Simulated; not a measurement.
Worked example: self-consistent single point of a (110) slab of GaP (cut from a parent of space group no. 216; 12 atoms in the cell) in the unnamed code.

Level of theory: PBE (plane waves, PAW; the unnamed code).

```xyz
12
Lattice="5.4664 0.0000 0.0000 0.0000 3.8653 0.0000 0.0000 0.0000 23.6632" Properties=species:S:1:pos:R:3 pbc="T T T"
Ga     0.0000     0.9663     8.9327
Ga     2.7332     2.8990     7.0000
Ga     0.0000     0.9663    12.7979
Ga     2.7332     2.8990    10.8653
Ga     0.0000     0.9663    16.6632
Ga     2.7332     2.8990    14.7306
P      1.3666     0.9663     7.0000
P      4.0998     2.8990     8.9327
P      1.3666     0.9663    10.8653
P      4.0998     2.8990    12.7979
P      1.3666     0.9663    14.7306
P      4.0998     2.8990    16.6632
```

Reference input (self-consistent single point, DFT, PBE, plane waves, default PAW files): basis.ecutwfc = 30.9 Ry; kpoints.mp_grid.grid = 3 5 1; hamiltonian.xc = pbe; hamiltonian.pseudopotentials = {kind: paw} (the program's default PAW files); scf.occupations.method = fermi_dirac; scf.occupations.width = 0.0015 Ry. This run's input differs from it in these lines:

Unnamed-code input:
```diff
@@ -20,3 +20,3 @@
 basis:
-  ecutwfc: 30.9 Ry
+  ecutwfc: 18.4 Ry
 kpoints:
```

Log, with long lists cut:

```
SCF iter   1: F=—  HF=-27226.490052 eV  |F-HF|=—  |Δ(HF+E_count)|=         —  Δρ=5.43e-3  dr2=1.05e-1  ethr=1.77e-3  ⟨swp⟩=8.5  Hψ=1692  notcnv=0  defer=3
all-band conjugate gradients solve this SCF's bands
preconditioner: auto → Resta (q_TF=auto, 2.113 Å⁻¹)
SCF iter   2: F=—  HF=-27225.545940 eV  |F-HF|=—  |Δ(HF+E_count)|=   9.44e-1  Δρ=8.23e-3  dr2=2.25e-1  ethr=9.71e-5  ⟨swp⟩=4.0  Hψ=1123  notcnv=0  defer=32
   [... lines left out ...]
SCF iter   6: F=—  HF=-27225.515433 eV  |F-HF|=—  |Δ(HF+E_count)|=   5.41e-4  Δρ=9.86e-5  dr2=4.53e-5  ethr=1.01e-6  ⟨swp⟩=2.8  Hψ=637  notcnv=0  defer=29
SCF iter   7: F=—  HF=-27225.515160 eV  |F-HF|=—  |Δ(HF+E_count)|=   2.73e-4  Δρ=3.24e-5  dr2=5.26e-6  ethr=4.20e-8  ⟨swp⟩=2.7  Hψ=804  notcnv=0  defer=29
SCF iter   8: F=—  HF=-27225.515157 eV  |F-HF|=—  |Δ(HF+E_count)|=   3.10e-6  Δρ=7.45e-6  dr2=4.38e-7  ethr=4.87e-9  ⟨swp⟩=2.0  Hψ=691  notcnv=0  defer=29
SCF iter   9: F=-27225.515158 eV  HF=-27225.515158 eV  |F-HF|=1.56e-7  |Δ(HF+E_count)|=   1.15e-6  Δρ=2.55e-6  dr2=3.64e-8  ethr=9.26e-11  ⟨swp⟩=13.8  Hψ=1967  notcnv=0
SCF 1 converged in 9 iterations: F = -27225.515158 eV  dr2 = 3.64e-8
Free energy (F): -27225.515158 eV
Internal energy: -27225.515158 eV  (E = F + TS)
E sigma→0 (E₀):  -27225.515158 eV
Fermi energy:    1.209236 eV
--- Forces (eV/Å), atoms counted from 1 ---
  atom   1  Ga     0.26944832     0.00000000     0.12383232
  atom   2  Ga    -1.19450088     0.00000000     1.27237310
  atom   3  Ga    -0.19557949    -0.00000000    -0.12056794
  atom   4  Ga    -0.19557949     0.00000000     0.12056794
  atom   5  Ga    -1.19450088    -0.00000000    -1.27237310
  atom   6  Ga     0.26944832     0.00000000    -0.12383232
  atom   7  P      0.34978487    -0.00000000    -1.40514423
  atom   8  P      0.66482536    -0.00000000    -0.55158987
  atom   9  P      0.10599848     0.00000000     0.16347992
   [... lines left out ...]
  atom  12  P      0.34978487     0.00000000     1.40514423
--- Stress (GPa, compression-positive) ---
        0.176728      -0.000000       0.000000
       -0.000000       0.412934       0.000000
        0.000000       0.000000       1.013235
  P = ⅓ Tr σ = 0.5343 GPa (5.343 kbar)
  The stress holds the Pulay correction. Without it, at fixed plane waves, as pw.x and ABINIT print it: P = -17.8984 GPa
```

The run converged in 9 iterations. Against the reference run the free energy goes up by 703 meV/atom, the largest force goes from 1.794 to 1.745 eV/Å and the gap on the mesh goes from 0.732 to 0.752 eV.

The starting cell has typed, rounded lattice constants, without a prior relaxation at this level. The slab is cut from that crystal, and its faces are unrelaxed. Its lattice was rescaled by up to half a per cent. Spin polarisation is off, though cut faces can carry moments; a gap of a slab can lie between surface states. Forces in this geometry exceed 1 eV/Å. The cutoff lies below the one recommended for these files.
